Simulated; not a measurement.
```
CELL_PARAMETERS angstrom
      4.06308     0.00000     0.00000
     -2.03154     3.51873     0.00000
      0.00000     0.00000    51.82967
ATOMIC_POSITIONS crystal
  Ga 0.00000 0.00000 0.99914
  As 0.00000 0.00000 0.04714
  Ga 0.33333 0.66667 0.06315
  As 0.33333 0.66667 0.11114
  Ga 0.66667 0.33333 0.12715
  As 0.66667 0.33333 0.17514
  Ga 0.00000 0.00000 0.19114
  As 0.00000 0.00000 0.23914
  Ga 0.33333 0.66667 0.25513
  As 0.33333 0.66667 0.30314
  Ga 0.66667 0.33333 0.31913
  As 0.66667 0.33333 0.36714
  Ga 0.00000 0.00000 0.38313
  As 0.00000 0.00000 0.43115
  Ga 0.33333 0.66667 0.44714
  As 0.33333 0.66667 0.49516
  Ga 0.66667 0.33333 0.51116
  As 0.66667 0.33333 0.55920
  Ga 0.00000 0.00000 0.57514
  As 0.00000 0.00000 0.62291
  In 0.33333 0.66667 0.64365
  As 0.33333 0.66667 0.69478
  In 0.66667 0.33333 0.71566
  As 0.66667 0.33333 0.76677
  In 0.00000 0.00000 0.78769
  As 0.00000 0.00000 0.83878
  In 0.33333 0.66667 0.85968
  As 0.33333 0.66667 0.91075
  In 0.66667 0.33333 0.93166
  As 0.66667 0.33333 0.98307
```

Levels used, each named beside its values: PBE (plane waves to 420 eV, PAW); r2SCAN (plane waves to 500 eV, PAW). Geometries and values that name no level are of the first. Scalar-relativistic, without spin–orbit coupling; PBE gaps are too small against experiment. Its k-point mesh 9×9×1, Fermi–Dirac width 0.01 eV.

Question: This cell holds two materials in layers. Name them, and give its gap.

Answer: A (111) superlattice of 10 double layers of GaAs and 5 of InAs (both in the zinc blende type), in-plane lattice that of GaAs; the cell holds Ga10As15In5.
strain of bulk InAs held on this lattice, in plane and along the normal: -7.12 %, then +4.47 %
PBE gap of the superlattice over the mesh and listed points off it: under 0.05 eV, a closing that PBE's small gaps can cause
r2SCAN gap of the superlattice over the mesh and listed points off it: under 0.05 eV
